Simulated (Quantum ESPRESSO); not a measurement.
**Worked example: self-consistent single point of In₂Ni₃S₂ (R-3m, 7 atoms in the cell) in Quantum ESPRESSO**

Method of the run: LDA (PZ), PSlibrary PAW (LDA) pseudopotentials (plane waves; Quantum ESPRESSO).

Input as run:

```fortran
&CONTROL
   calculation = 'scf'
   prefix = 'in2ni3s2'
   outdir = './tmp'
   pseudo_dir = './'
   tprnfor = .true.
   tstress = .true.
/
&SYSTEM
   ibrav = 5
   celldm(1) = 10.4986600930
   celldm(4) = 0.515362389756
   nat = 7
   ntyp = 3
   ecutwfc = 50
   ecutrho = 300
   occupations = 'smearing'
   smearing = 'fermi-dirac'
   degauss = 0.0099958
/
&ELECTRONS
   conv_thr = 1.0d-10
   mixing_beta = 0.3
/
ATOMIC_SPECIES
In   114.8180  In.pz-dn-kjpaw_psl.1.0.0.UPF
Ni    58.6934  Ni.pz-n-kjpaw_psl.1.0.0.UPF
S     32.0600  S.pz-n-kjpaw_psl.1.0.0.UPF
ATOMIC_POSITIONS {angstrom}
In    0.0000000000    0.0000000000    6.8563215000
In    0.0000000000    0.0000000000    0.0000000000
Ni    1.3674094340   -0.7894742048    2.2854405000
Ni    0.0000000000    1.5789484096    2.2854405000
Ni   -1.3674094340   -0.7894742048    2.2854405000
S     0.0000000000    0.0000000000    9.9153241878
S     0.0000000000    0.0000000000    3.7973188122
K_POINTS {automatic}
5 5 5  0 0 0
```

The program printed (abridged):

```
     file In.pz-dn-kjpaw_psl.1.0.0.UPF: wavefunction(s)  5S 5P 4D renormalized
     file Ni.pz-n-kjpaw_psl.1.0.0.UPF: wavefunction(s)  4S 3D renormalized
     file S.pz-n-kjpaw_psl.1.0.0.UPF: wavefunction(s)  3S 3P renormalized
     G-vector sticks info
     --------------------
     sticks:   dense  smooth     PW     G-vecs:    dense   smooth      PW
     Sum        2247    1507    435                70151    38199    6021

     bravais-lattice index     =            5
     lattice parameter (alat)  =      10.4987  a.u.
     unit-cell volume          =     799.1794 (a.u.)^3
     number of atoms/cell      =            7
     number of atomic types    =            3
     number of electrons       =        68.00
     number of Kohn-Sham states=           41
     kinetic-energy cutoff     =      50.0000  Ry
     charge density cutoff     =     300.0000  Ry
     scf convergence threshold =      1.0E-10
     mixing beta               =       0.3000
     number of iterations used =            8  plain     mixing
     Exchange-correlation= SLA  PZ   NOGX NOGC
                           (   1   1   0   0   0   0   0)

     crystal axes: (cart. coord. in units of alat)
               a(1) = (   0.492259  -0.284206   0.822744 )
               a(2) = (   0.000000   0.568412   0.822744 )
               a(3) = (  -0.492259  -0.284206   0.822744 )

     reciprocal axes: (cart. coord. in units 2 pi/alat)
               b(1) = (  1.015726 -0.586430  0.405148 )
               b(2) = (  0.000000  1.172859  0.405148 )
               b(3) = ( -1.015726 -0.586430  0.405148 )

     ./In.pz-dn-kjpaw_psl.1.0.0.UPF
     Pseudo is Projector augmented-wave + core cor, Zval = 13.0
     Shape of augmentation charge: PSQ
     Using radial grid of 1241 points,  6 beta functions with:
     Q(r) pseudized with 0 coefficients

     ./Ni.pz-n-kjpaw_psl.1.0.0.UPF
     Pseudo is Projector augmented-wave + core cor, Zval = 10.0
     Shape of augmentation charge: PSQ
     Using radial grid of 1195 points,  6 beta functions with:
     Q(r) pseudized with 0 coefficients

     ./S.pz-n-kjpaw_psl.1.0.0.UPF
     Pseudo is Projector augmented-wave + core cor, Zval =  6.0
     Shape of augmentation charge: PSQ
     Using radial grid of 1151 points,  6 beta functions with:
     Q(r) pseudized with 0 coefficients

     atomic species   valence    mass     pseudopotential
     In               13.00   114.81800     In( 1.00)
     Ni               10.00    58.69340     Ni( 1.00)
     S                 6.00    32.06000     S ( 1.00)

     12 Sym. Ops., with inversion, found

   Cartesian axes

     site n.     atom                  positions (alat units)
         1        In     tau(   1) = (   0.0000000   0.0000000   1.2341165  )
         2        In     tau(   2) = (   0.0000000   0.0000000   0.0000000  )
         3        Ni     tau(   3) = (   0.2461294  -0.1421029   0.4113722  )
         4        Ni     tau(   4) = (   0.0000000   0.2842058   0.4113722  )
         5        Ni     tau(   5) = (  -0.2461294  -0.1421029   0.4113722  )
         6        S      tau(   6) = (   0.0000000   0.0000000   1.7847275  )
         7        S      tau(   7) = (   0.0000000   0.0000000   0.6835056  )

     number of k points=    19  Fermi-Dirac smearing, width (Ry)=  0.0100
                       cart. coord. in units 2pi/alat
        k(    1) = (   0.0000000   0.0000000   0.0000000), wk =   0.0160000
        k(    2) = (  -0.2031451  -0.1172859   0.0810296), wk =   0.0960000
        k(    3) = (  -0.4062903  -0.2345718   0.1620593), wk =   0.0960000
   [... 16 lines left out ...]

     Dense  grid:    70151 G-vectors     FFT dimensions: (  60,  60,  60)

     Smooth grid:    38199 G-vectors     FFT dimensions: (  48,  48,  48)

     Initial potential from superposition of free atoms

     starting charge      67.9939, renormalised to      68.0000

     Self-consistent Calculation

     iteration #  1     ecut=    50.00 Ry     beta= 0.30
     Davidson diagonalization with overlap
     ethr =  1.00E-02,  avg # of iterations =  2.9

     total energy              =   -1470.12846171 Ry
     estimated scf accuracy    <       2.35998119 Ry

     iteration #  2     ecut=    50.00 Ry     beta= 0.30
     Davidson diagonalization with overlap
     ethr =  3.47E-03,  avg # of iterations =  2.6

     total energy              =   -1470.40430569 Ry
     estimated scf accuracy    <       5.51080667 Ry

     iteration #  3     ecut=    50.00 Ry     beta= 0.30
     Davidson diagonalization with overlap
     ethr =  3.47E-03,  avg # of iterations =  2.0

     total energy              =   -1470.94445349 Ry
     estimated scf accuracy    <       0.04615074 Ry

   [... 10 blocks of this kind left out ...]

     iteration # 14     ecut=    50.00 Ry     beta= 0.30
     Davidson diagonalization with overlap
     ethr =  7.88E-12,  avg # of iterations =  2.0

     total energy              =   -1470.96469018 Ry
     estimated scf accuracy    <          1.7E-09 Ry

     iteration # 15     ecut=    50.00 Ry     beta= 0.30
     Davidson diagonalization with overlap
     ethr =  2.55E-12,  avg # of iterations =  1.2

     End of self-consistent calculation

          k = 0.0000 0.0000 0.0000 (  4771 PWs)   bands (ev):

    -4.1444  -4.0855  -4.0855  -4.0695  -4.0695  -3.9858  -3.9749  -3.9375
    -3.9375  -3.8861  -3.8861  -2.6247   3.5299   4.6234   4.8359   4.8359
     5.7338   6.3930   6.8691   6.8691   7.7572   7.7572   8.1690   8.4314
     8.4314   8.6057   8.6647   8.6647   8.9278   8.9278   8.9747   9.1394
     9.1394   9.6950  10.1198  10.1198  10.7171  10.7570  14.0750  14.0750
    14.9875

          k =-0.2031-0.1173 0.0810 (  4779 PWs)   bands (ev):

    -4.1128  -4.0954  -4.0794  -4.0567  -4.0561  -3.9879  -3.9599  -3.9354
    -3.8982  -3.8978  -3.8531  -2.7041   3.4722   4.5287   4.7224   4.9135
     5.6611   6.1737   6.4515   6.8894   7.6878   7.7699   7.9716   8.1981
     8.4315   8.4683   8.5389   8.7093   8.8348   8.9805   9.0241   9.2179
     9.4923   9.9528  10.3542  10.5623  11.1102  12.0344  13.9622  14.0539
    14.3363

   [... 17 blocks of this kind left out ...]

     the Fermi energy is    10.3538 ev

!    total energy              =   -1470.96469018 Ry
     estimated scf accuracy    <          5.4E-11 Ry
     smearing contrib. (-TS)   =      -0.01614450 Ry
     internal energy E=F+TS    =   -1470.94854568 Ry

     The total energy is F=E-TS. E is the sum of the following terms:
     one-electron contribution =    -155.26018698 Ry
     hartree contribution      =     152.82683651 Ry
     xc contribution           =    -224.28384930 Ry
     ewald contribution        =    -388.65589492 Ry
     one-center paw contrib.   =    -855.57545099 Ry

     convergence has been achieved in  15 iterations

     Forces acting on atoms (cartesian axes, Ry/au):

     atom    1 type  1   force =     0.00000000    0.00000000    0.00000000
     atom    2 type  1   force =     0.00000000   -0.00000000    0.00000000
     atom    3 type  2   force =     0.00000000    0.00000000    0.00000000
     atom    4 type  2   force =     0.00000000    0.00000000    0.00000000
     atom    5 type  2   force =    -0.00000000    0.00000000   -0.00000000
     atom    6 type  3   force =    -0.00000000    0.00000000    0.03297756
     atom    7 type  3   force =     0.00000000   -0.00000000   -0.03297756

     Total force =     0.046637     Total SCF correction =     0.000006

          total   stress  (Ry/bohr**3)                   (kbar)     P=     -110.93
  -0.00074317   0.00000000   0.00000000         -109.32        0.00        0.00
  -0.00000000  -0.00074317  -0.00000000           -0.00     -109.32       -0.00
   0.00000000  -0.00000000  -0.00077582            0.00       -0.00     -114.13

   JOB DONE.
```

The run converged in 15 iterations.

The starting cell comes from a database of computed structures (which also holds hypothetical and non-ambient phases and stackings), without a prior relaxation at this level. Its lattice was rescaled by a random factor within 2.5 % of one. Spin polarisation is off, so a magnetic state, if there is one, cannot be reached. With a pressure of about -11 GPa the cell is away from its equilibrium volume at this level.

Cost on one core of a shared machine: roughly 3 min.
